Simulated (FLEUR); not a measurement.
Worked example: self-consistent single point of ZnSnP₂ (I-42d, 8 atoms in the cell) in FLEUR.

Level of theory: PBE, all-electron FLAPW (FLEUR), scalar-relativistic valence.

The change in words: lattice scaled by 0.98. Reference geometry:
```
ZnSnP2
1.0
   -2.85255     2.85255     5.71992
    2.85255    -2.85255     5.71992
    2.85255     2.85255    -5.71992
Zn Sn P
2 2 4
Direct
  0.75000   0.25000   0.50000
  0.00000   0.00000   0.00000
  0.25000   0.75000   0.50000
  0.50000   0.50000   0.00000
  0.37500   0.35362   0.47862
  0.64638   0.12500   0.02138
  0.87500   0.89638   0.52138
  0.10362   0.62500   0.97862
```

Reference input (self-consistent single point, DFT, PBE, all-electron FLAPW (FLEUR), scalar-relativistic valence): Kmax = 3.9 1/bohr; GmaxXC = 15.6 1/bohr; xcFunctional = pbe; jspins = 1; l_soc = F; mode = hist; fermiSmearingEnergy = 0.0001 Htr; mesh (inpgen div1-3) = 4 4 4; inpgen gamma flag = true; Gmax = 15.6 1/bohr; numbands = 0; maxIterBroyd = 40. This run's input differs from it in these lines:

```diff
@@ -3,5 +3,5 @@
 &input film=f /
--5.3905420363 5.3905420363 10.8090898137
-5.3905420363 -5.3905420363 10.8090898137
-5.3905420363 5.3905420363 -10.8090898137
+-5.2827312711 5.2827312711 10.5929089245
+5.2827312711 -5.2827312711 10.5929089245
+5.2827312711 5.2827312711 -10.5929089245
 1.0
@@ -49,5 +49,5 @@
          <bravaisMatrix>
-            <row-1>   -5.3905420363000003     5.3905420363000003    10.8090898137000000</row-1>
-            <row-2>    5.3905420363000003    -5.3905420363000003    10.8090898137000000</row-2>
-            <row-3>    5.3905420363000003     5.3905420363000003   -10.8090898137000000</row-3>
+            <row-1>   -5.2827312711000003     5.2827312711000003    10.5929089244999997</row-1>
+            <row-2>    5.2827312711000003    -5.2827312711000003    10.5929089244999997</row-2>
+            <row-3>    5.2827312711000003     5.2827312711000003   -10.5929089244999997</row-3>
          </bravaisMatrix>
```

Output (repeated stretches shortened):

```
 Iteration:     1   Distance:       9.89171831 me/bohr^3
 Iteration:     2   Distance:       8.82694520 me/bohr^3
 Iteration:     3   Distance:       5.35421760 me/bohr^3
 Iteration:     4   Distance:       2.88042652 me/bohr^3
 Iteration:     5   Distance:       2.49097442 me/bohr^3
   [... 9 lines left out ...]
 Iteration:    15   Distance:       0.00014037 me/bohr^3
 Iteration:    16   Distance:       0.00003782 me/bohr^3
 Iteration:    17   Distance:       0.00001094 me/bohr^3
 Iteration:    18   Distance:       0.00000454 me/bohr^3
 Reset of history
 Run finished successfully
 Stop message:
   Structural relaxation: new displacements generated

[file out, last iteration]
             iter=     19
[...]
          total density-effective poten   -2.8320921530E+04
          total charge density-energy d   -5.6703458071E+02
 Updated energy parameters for spin:           1
[...]
 fermi energy and band-weighting factors:

[...]
FERMIE:
          first approx. to ef    (T=0)  :   0.218304 htr   (energy of the highest occ. eigenvalue)
          number of occ. states  (T=0)  :        468
          first approx. to seigv (T=0)  : -11.249739 htr
          sum of weights of occ. states :  36.000000
          sum of semicore charge        :   0.000000 e
FERHIS:  Fermi-Energy by histogram:
          bandgap                     :   0.036999 htr
   [... lines left out ...]
          charge neutrality (T=0)     :   0.000000    (zero if the highest occ. eigenvalue is "entirely" occupied)
 Direct bandgap for spin            1 :    3.6999085399546716E-002  Htr
 ---->    free energy=                    -17318.9755411707 htr
   [... lines left out ...]
 TOTAL FORCE FOR ATOM TYPE=  1  X=  5.283   Y=  0.000   Z= -5.296
                       FX_TOT= 0.000000 FY_TOT= 0.000000 FZ_TOT= 0.000000
 TOTAL FORCE FOR ATOM TYPE=  2  X=  0.000   Y=  5.283   Z= -5.296
                       FX_TOT= 0.000000 FY_TOT= 0.000000 FZ_TOT= 0.000000
 TOTAL FORCE FOR ATOM TYPE=  3  X=  2.415   Y=  2.641   Z=  2.648
                       FX_TOT=-0.003408 FY_TOT= 0.000000 FZ_TOT= 0.000000
```

The run converged in 18 iterations. FLEUR gives forces in its relaxation mode, with a further iteration, so its stop message speaks of a relaxation. Against the reference run the free energy goes up by 19.5 meV/atom, the largest force goes from 0.030 to 0.175 eV/Å and the gap on the mesh goes from 0.682 to 1.007 eV.

The starting cell comes from a database of computed structures (which also holds hypothetical and non-ambient phases and stackings), without a prior relaxation at this level. Its lattice was rescaled by a random factor within 2.5 % of one. For this run, on top of that: lattice scaled by 0.98. Values depend on the basis (sphere radii, cutoffs, local orbitals), which need not be converged.

Cost on one core of a shared machine: roughly 20 min.
